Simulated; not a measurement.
A constructed model of the (0001) surface of hcp Co, ferromagnetic, from a spin-polarised start, (√3x√3)R30° surface alloy, Mn on one Co site of the top plane (bottom of the slab: a bare face, its two planes held)

These are PBE (plane waves to 420 eV, PAW) values and carry that method's errors.

Set-up: 18 atoms, 10.1 Å thick at the start with caps and adatoms (thin: gaps and levels are the slab's own); mesh 10x10x1; 0.1 eV smearing; dipole correction on; 6 atoms held, the rest relaxed; symmetry of the start imposed; spin-polarised, with the Mn moment started against those of Co; orders that need a larger cell were not tried, no spin-orbit, no U. It is one candidate, not shown to be the stable structure of the face.

```yaml
work_function_of_the_top_face: 4.77 eV
energy_released_by_relaxation: 0.12 eV
magnetic_moment_of_the_cell: 23.11 μB
cost: around 27 core-minutes (rough)
```
